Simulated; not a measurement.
## A computed series for Ba: element substitutions

Start from Ba in the bcc (W type) structure (space group Im-3m, No. 229).

```cif
data_Ba2
_chemical_formula_sum 'Ba2'
_space_group_name_H-M_alt 'Im-3m'
_space_group_IT_number 229
_space_group_name_Hall '-I 4 2 3'
_cell_length_a 4.88166
_cell_length_b 4.88166
_cell_length_c 4.88166
_cell_angle_alpha 90.000
_cell_angle_beta 90.000
_cell_angle_gamma 90.000
loop_
_atom_site_label
_atom_site_type_symbol
_atom_site_symmetry_multiplicity
_atom_site_Wyckoff_symbol
_atom_site_fract_x
_atom_site_fract_y
_atom_site_fract_z
_atom_site_occupancy
Ba1 Ba 2 a 0.00000 0.00000 0.00000 1
```
(The calculation used a cell of 1 atom; values per cell refer to that cell.)

Each row replaces one element on all its sites; cell and atoms are relaxed.

Calculations: plane-wave PAW DFT at the PBEsol level (unnamed code 420 eV), no spin-orbit coupling, earlier PAW set.

```tsv
case	shortest interatomic distance	density
base	4.228 Å	3.92 g/cm³
Ba → Y	3.441 Å	4.71 g/cm³
Ba → Gd	3.422 Å	8.46 g/cm³
Ba → Yb	3.453 Å	9.06 g/cm³
Ba → Nd	3.256 Å	9.02 g/cm³
```

Other magnetic orders, which the real material may have, were not ruled out. Open 4f shells without U are poorly described, and the f state was not checked. No phonon test of stability was made. As relaxed here, Y is a hypothetical phase, not in the database extracts checked. For Yb and Nd in this form, whether it has been made was not checked. Starting moments died away, wholly or in part, for Ba → Yb; another magnetic solution may exist. Spin-polarised in the final run: Gd and Nd; the other runs are not. Y has a high density of states at the Fermi level and may be magnetic at this level. This is not the structure that Gd has at room temperature and ambient pressure. This is not the structure that Yb has at room temperature and ambient pressure. This is not the structure that Nd has at room temperature and ambient pressure.
